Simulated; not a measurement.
GaN, response to strain

Base system: GaN in the zinc blende structure (space group F-43m, No. 216).

```yaml
crystal:
  lattice:
    - [0.00000, 2.24895, 2.24895]
    - [2.24895, 0.00000, 2.24895]
    - [2.24895, 2.24895, 0.00000]
  atoms:
    - { symbol: Ga, position: [0.00000, 0.00000, 0.00000] }
    - { symbol: N, position: [0.25000, 0.25000, 0.25000] }
```

Cartesian axes are those of the cell as printed.

Strains are applied to the cell and any free atomic positions relax; under biaxial strain the out-of-plane vector relaxes too.

Level of theory: r2SCAN, PAW, cutoff 500 eV, no spin-orbit coupling.

Candidates:
(a) biaxial strain +1.25 %, plane normal [111], relaxed out of plane
(b) biaxial strain +2.50 %, plane normal [111], relaxed out of plane
(c) biaxial strain +2.08 %, plane normal [111], relaxed out of plane
(d) biaxial strain +0.83 %, plane normal [111], relaxed out of plane

Question: Order them by out-of-plane strain, highest first.

Answer: (d) biaxial strain +0.83 %, plane normal [111], relaxed out of plane (-0.35 %), (a) biaxial strain +1.25 %, plane normal [111], relaxed out of plane (-0.53 %), (c) biaxial strain +2.08 %, plane normal [111], relaxed out of plane (-0.87 %), (b) biaxial strain +2.50 %, plane normal [111], relaxed out of plane (-1.04 %)

No phonon test of stability was made. This is not the structure that GaN has at room temperature and ambient pressure.
